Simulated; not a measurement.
TiB2 (0 0 1) on rock-salt MgO (1 1 1) (film strained to the substrate, started from cuts of the bulks and a machine-learned relaxation)

A periodic stack without vacuum, TiB2 (0 0 1) on rock-salt MgO (1 1 1) (film strained to the substrate, started from cuts of the bulks and a machine-learned relaxation): substrate slab Mg6O5, film Ti3B6, surface cells [[0, -1], [1, -1]] and [[0, 1], [-1, 0]], film strained by -0.8 and -0.8 %, outermost planes Mg/Mg and B/Ti as cut, which need not be the usual terminations and can put a slab off its formula.

The start was prepared with a machine-learned potential, and the result is one local minimum, with the in-plane cell held and forces under 0.04 eV/Å; the film can end far from its bulk form.

Computed with PBE (plane waves to 420 eV, PAW). No spin–orbit coupling; the runs are not spin-polarised; PBE gaps are too small against experiment. Its k-point mesh 12×12×1, Fermi–Dirac width 0.05 eV.

- interface area: 7.8 Å²
- period: 24.79 Å
- gaps between the outermost planes at the two interfaces: 1.80 and 2.60 Å
- B–Mg contacts across the interfaces within 1.22 times the sum of covalent radii: 6, mean 2.51 Å
- Mg–Ti contacts across the interfaces within 1.22 times the sum of covalent radii: 4, mean 3.20 Å
- estimate of the barrier: withheld, since the two interfaces are unlike
- slope of the mean potential energy in the substrate: +1.4 MV/cm × e

```xyz
20
Lattice="3.0077 0.0001 0.0227 1.5040 2.6046 -0.0255 -0.1867 -1.4402 24.8112" Properties=species:S:1:pos:R:3 pbc="T T T"
Mg     2.5790     0.1387     1.2540
Mg     4.0720     1.0432     3.7462
Mg     2.5501     1.9482     6.1786
Mg     2.5304     0.2465     8.6594
Mg     4.0134     1.1485    11.1147
Mg     0.9798    -0.5543    13.6052
O      2.5771     1.8919     2.4932
O      2.5597     0.1937     4.9696
O      4.0445     1.0974     7.4245
O      1.0164    -0.6049     9.8823
O      2.4993     0.2971    12.3353
Ti     0.9506    -0.5073    17.0283
B      0.9635     1.2060    15.3771
B      2.4670     0.3383    15.4344
Ti     0.9264    -0.4613    20.2602
B      0.9385     1.2520    18.6204
B      2.4423     0.3838    18.6442
Ti     0.9024    -0.4152    23.4404
B      0.9140     1.2985    21.8646
B      2.4177     0.4305    21.8897
```
